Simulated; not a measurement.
# Ge: Ge vacancy

The parent structure is a 16-atom supercell of Ge in the diamond structure (space group Fd-3m, No. 227; a = 5.6744 Å) at its relaxed geometry.

It is then changed as follows: one Ge atom is removed, atoms relaxed at fixed cell, starting from a slightly rattled geometry.

The values are results of r2SCAN (PAW, spin-orbit coupling left out), not measurements. Γ-centred 4×4×4 mesh, Fermi–Dirac width 0.01 eV.

| quantity | base | changed | shift |
|---|---|---|---|
| pressure | 0.0 GPa | -1.3 GPa | -1.3 GPa |
| mean distance from the defect site to its nearest host atoms | 246 pm | 239 pm | -7 pm |

Cost of the whole job for the changed cell (relaxation, final SCF and bands): around 50 core-minutes (rough).

Bulk germanium is non-magnetic, so only the vacancy's dangling bonds could carry a moment. In so small a cell the defect repeats every few ångströms: this is an ordered array of vacancies, not a dilute defect. The mesh was chosen for an insulator and is coarse for the gapless case. Starting moments died away, wholly or in part, for Ge vacancy; another magnetic solution may exist. The defect cell is spin-polarised and ends with 0.0 μB.
